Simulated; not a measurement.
Start of a relaxation of (GaP)6/(GaAs)6 wurtzite (0001) superlattice on GaP (GaP and GaAs held in this type, which need not be the stable form):

```
CELL_PARAMETERS angstrom
      3.88160     0.00000     0.00000
     -1.94080     3.36156     0.00000
      0.00000     0.00000    39.80352
ATOMIC_POSITIONS crystal
  Ga 0.33333 0.66667 0.00000
  P  0.33333 0.66667 0.06042
  Ga 0.66667 0.33333 0.08034
  P  0.66667 0.33333 0.14076
  Ga 0.33333 0.66667 0.16068
  P  0.33333 0.66667 0.22110
  Ga 0.66667 0.33333 0.24102
  P  0.66667 0.33333 0.30144
  Ga 0.33333 0.66667 0.32136
  P  0.33333 0.66667 0.38178
  Ga 0.66667 0.33333 0.40171
  P  0.66667 0.33333 0.46212
  Ga 0.33333 0.66667 0.48205
  As 0.33333 0.66667 0.54696
  Ga 0.66667 0.33333 0.56837
  As 0.66667 0.33333 0.63329
  Ga 0.33333 0.66667 0.65470
  As 0.33333 0.66667 0.71961
  Ga 0.66667 0.33333 0.74102
  As 0.66667 0.33333 0.80594
  Ga 0.33333 0.66667 0.82735
  As 0.33333 0.66667 0.89227
  Ga 0.66667 0.33333 0.91367
  As 0.66667 0.33333 0.97859
```

Level of theory: PBE (plane waves to 420 eV, PAW). Spin–orbit coupling is left out. Its k-point mesh 9×9×1, Fermi–Dirac width 0.01 eV.

Held fixed: cell quantities a, b, angles; free forces relaxed under 0.02 eV/Å.

### Question
What does it relax into, and how much energy is released?

### Answer
The energy falls by 0.197 eV, and the end has space group P3m1, which the start had and the run cannot lower.

```
CELL_PARAMETERS angstrom
      3.88160     0.00000     0.00000
     -1.94080     3.36156     0.00000
      0.00000     0.00000    39.52139
ATOMIC_POSITIONS crystal
  Ga 0.33333 0.66667 0.99889
  P  0.33333 0.66667 0.05930
  Ga 0.66667 0.33333 0.07963
  P  0.66667 0.33333 0.14022
  Ga 0.33333 0.66667 0.16056
  P  0.33333 0.66667 0.22114
  Ga 0.66667 0.33333 0.24148
  P  0.66667 0.33333 0.30206
  Ga 0.33333 0.66667 0.32240
  P  0.33333 0.66667 0.38298
  Ga 0.66667 0.33333 0.40333
  P  0.66667 0.33333 0.46394
  Ga 0.33333 0.66667 0.48416
  As 0.33333 0.66667 0.54704
  Ga 0.66667 0.33333 0.57007
  As 0.66667 0.33333 0.63278
  Ga 0.33333 0.66667 0.65582
  As 0.33333 0.66667 0.71855
  Ga 0.66667 0.33333 0.74159
  As 0.66667 0.33333 0.80432
  Ga 0.33333 0.66667 0.82735
  As 0.33333 0.66667 0.89007
  Ga 0.66667 0.33333 0.91310
  As 0.66667 0.33333 0.97577
```
